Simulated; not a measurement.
Input and output of a self-consistent single point for the (001) slab of CsPbBr3 (cut from a parent of space group no. 221; 5 atoms in the cell) (unnamed code).

Level of theory: PBE, harder PAW files (source: dft) (plane waves; the unnamed code).

```xyz
5
Lattice="5.9486 0.0000 0.0000 0.0000 5.9486 0.0000 0.0000 0.0000 18.9743" Properties=species:S:1:pos:R:3 pbc="T T T"
Cs     0.0146     0.0255    10.9967
Pb     2.9725     2.9676     7.9644
Br     2.9848     2.9731    10.9833
Br     0.0130     2.9328     8.0123
Br     2.9381     0.0239     7.9919
```

Reference input (self-consistent single point, DFT, PBE, plane waves, default PAW files): basis.ecutwfc = 30.9 Ry; kpoints.mp_grid.grid = 5 5 1; hamiltonian.xc = pbe; hamiltonian.pseudopotentials = {kind: paw} (the program's default PAW files); scf.occupations.method = gaussian; scf.occupations.width = 0.02 Ry. This run's input differs from it in these lines:

Unnamed-code input:
```diff
@@ -12,4 +12,2 @@
     - { symbol: Br, position: [0.493910, 0.004011, 0.421195] }
-basis:
-  ecutwfc: 30.9 Ry
 kpoints:
@@ -18,3 +16,3 @@
   xc: pbe
-  pseudopotentials: { kind: paw }
+  pseudopotentials: { kind: paw, source: dft }
 scf:
```

Log, with long lists cut:

```
SCF iter   1: F=—  HF=-39407.184599 eV  |F-HF|=—  |Δ(HF+E_count)|=         —  Δρ=1.25e-2  dr2=3.24e0  ethr=3.10e-3  ⟨swp⟩=26.2  Hψ=5253  notcnv=0
all-band conjugate gradients solve this SCF's bands
preconditioner: auto → Resta (q_TF=auto, 1.922 Å⁻¹)
SCF iter   2: F=—  HF=-39406.069601 eV  |F-HF|=—  |Δ(HF+E_count)|=    1.11e0  Δρ=4.81e-3  dr2=2.39e-1  ethr=3.10e-3  ⟨swp⟩=5.2  Hψ=1304  notcnv=0  defer=59
   [... lines left out ...]
SCF iter   6: F=—  HF=-39406.006256 eV  |F-HF|=—  |Δ(HF+E_count)|=   6.41e-5  Δρ=6.46e-5  dr2=2.85e-5  ethr=5.84e-7  ⟨swp⟩=3.8  Hψ=1356  notcnv=0  defer=49
SCF iter   7: F=—  HF=-39406.006609 eV  |F-HF|=—  |Δ(HF+E_count)|=   3.53e-4  Δρ=1.98e-5  dr2=2.42e-6  ethr=3.47e-8  ⟨swp⟩=3.3  Hψ=1108  notcnv=0  defer=49
SCF iter   8: F=—  HF=-39406.006610 eV  |F-HF|=—  |Δ(HF+E_count)|=   1.60e-6  Δρ=5.20e-6  dr2=1.83e-7  ethr=2.95e-9  ⟨swp⟩=3.5  Hψ=1226  notcnv=0  defer=49
SCF iter   9: F=-39406.006611 eV  HF=-39406.006611 eV  |F-HF|=2.09e-9  |Δ(HF+E_count)|=   1.55e-7  Δρ=1.40e-6  dr2=1.36e-8  ethr=1.22e-10  ⟨swp⟩=29.8  Hψ=6092  notcnv=0
SCF 1 converged in 9 iterations: F = -39406.006611 eV  dr2 = 1.36e-8
Free energy (F): -39406.006611 eV
Internal energy: -39406.006611 eV  (E = F + TS)
E sigma→0 (E₀):  -39406.006611 eV
Fermi energy:    -0.881000 eV
--- Forces (eV/Å), atoms counted from 1 ---
  atom   1  Cs     0.00274290     0.00586998    -0.48039821
  atom   2  Pb     0.01167313     0.02047540     0.46040449
  atom   3  Br    -0.00121423     0.00317850    -0.21200614
  atom   4  Br    -0.02369871     0.01435791     0.11638904
  atom   5  Br     0.01049621    -0.04388293     0.11565619
--- Stress (GPa, compression-positive) ---
       -0.151514      -0.001797       0.000908
       -0.001797      -0.154107       0.006414
        0.000908       0.006414      -0.504902
  P = ⅓ Tr σ = -0.2702 GPa (-2.702 kbar)
  The stress holds the Pulay correction. Without it, at fixed plane waves, as pw.x and ABINIT print it: P = -0.2705 GPa
```

The run converged in 9 iterations. Against the reference run the largest force moves little (0.481 to 0.480 eV/Å) and the gap on the mesh moves little (2.989 to 2.996 eV). The full log also holds: “WARN basis.ecutwfc = 680 eV, the default”.

The starting cell comes from a database of computed structures (which also holds hypothetical and non-ambient phases and stackings), without a prior relaxation at this level. The slab is cut from that crystal, and its faces are unrelaxed. Its atoms were displaced at random. Spin-orbit coupling is off. Spin polarisation is off, though cut faces can carry moments; a gap of a slab can lie between surface states. The two faces of this cut differ, and no dipole correction was used.

Cost on one core of a shared machine: roughly 3 min.
